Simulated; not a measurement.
Abridged output:

```
Pseudopotential: C, paw, valence charge 4
Crystal: 1 atoms, lattice volume = 6.996 Å³
Basis set: ecut = 420 eV, 137 PW (Γ), exchange–correlation on 30×30×30 points (8 copies of the dense FFT grid, shifted against one another)
Bands: 6, of which v1, the nominal top of the filled ones, is band 2 counted from 1 (1 counted from 0)
Symmetry: 48 space group operations
k-points: 511 of 17576
Functional: x = pbesol(κ = 0.804, μ = 0.12345679012345678), c = pbesol(β = 0.046)
SCF iter   1: F=—  HF=-242.223701 eV  |F-HF|=—  |Δ(HF+E_count)|=         —  Δρ=6.03e-3  dr2=1.43e-3  ethr=1.77e-3  ⟨swp⟩=5.0  Hψ=23701  notcnv=0
SCF iter   2: F=—  HF=-242.222964 eV  |F-HF|=—  |Δ(HF+E_count)|=   7.37e-4  Δρ=2.94e-3  dr2=3.44e-4  ethr=3.57e-5  ⟨swp⟩=1.0  Hψ=7154  notcnv=0
SCF 1 converged in 7 iterations: F = -242.222865 eV  dr2 = 1.85e-12
SCF converged after 7 iterations
Free energy (F): -242.222865 eV
Internal energy: -242.219968 eV  (E = F + TS)
E sigma→0 (E₀):  -242.221417 eV
Entropy (-TS):   -0.002897 eV (-2.897 meV/atom)
Fermi energy:    11.094517 eV
--- Forces (eV/Å), atoms counted from 1 ---
  atom   1  C      0.00000000    -0.00000000    -0.00000000
--- Stress (GPa, compression-positive) ---
        0.001227       0.000000       0.000000
        0.000000       0.001227      -0.000000
        0.000000       0.000000       0.001227
  P = ⅓ Tr σ = 0.0012 GPa (0.012 kbar)
```

Problem. What was computed, and what are the main results?

Solution. C in the fcc (Cu type) structure (space group Fm-3m, No. 225; a hypothetical phase, not in the database extracts checked), 1 atom in the cell, with the program, PBEsol, PAW, cutoff 420 eV, spin-orbit coupling left out. The last SCF converged to F = -242.222865 eV, or -242.2229 eV per atom, at a pressure of 0.00 GPa. The total energy compares only with runs of the same code, potentials and settings.

Whether these cells are dynamically stable was not tested. The cell was made from Rh by this change: Rh → C; the result is a hypothetical phase, not in the database extracts checked.
